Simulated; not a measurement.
Consider LiF in the rock salt structure (space group Fm-3m, No. 225; a = 3.990 Å).

All numbers come from r2SCAN (PAW; 500 eV plane waves; no spin-orbit coupling).

Base values:

The shortest interatomic distance is 1.995 Å and the density comes out as 2.71 g/cm³.

Perturbation: a negative pressure, −2 GPa.

What happens to the shortest interatomic distance?

The shortest interatomic distance increases by 0.018 Å (1.995 Å → 2.013 Å).

Estimate the mean gap deformation potential ΔEg/Δln V between the unloaded and the loaded crystal.

The mean gap deformation potential ΔEg/Δln V is -9.5 eV.

Load acts through the strain it causes; cell and atoms are relaxed under it. Stability against distortions was not tested.
